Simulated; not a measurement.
The reference is NaI in the rock salt structure (space group Fm-3m, No. 225; a = 6.5290 Å).

(Cell as relaxed with PBE.)

Levels (PAW): PBE (420 eV, no spin-orbit coupling); r2SCAN (500 eV, no SOC).

Each level relaxes its own structure.

| quantity | PBE | r2SCAN |
|---|---|---|
| volume per atom | 34.79 Å³ | 33.70 Å³ |
| lattice parameter a | 6.529 Å | 6.460 Å |
| band gap | 3.58 eV | 4.45 eV |
| gap character | direct at Γ | direct at Γ |
| electron mass | 0.27 mₑ | 0.28 mₑ |
| hole mass (degenerate bands, along [100]) | 0.39, 1.7, 1.7 mₑ | 0.41, 1.6, 1.6 mₑ |

PBE's volume per atom lies 1.09 Å³ above r2SCAN's (3.2 %); PBE's lattice parameter a lies 0.069 Å above r2SCAN's (1.1 %); PBE's band gap lies 0.87 eV below r2SCAN's; the two agree on the gap character. Neither level is exact; r2SCAN is the comparison here, not a measurement.

With I present, leaving out spin-orbit coupling can change the band edges. Masses are band curvatures over ±0.01 Å⁻¹ around the edge. Stability against distortions was not tested.
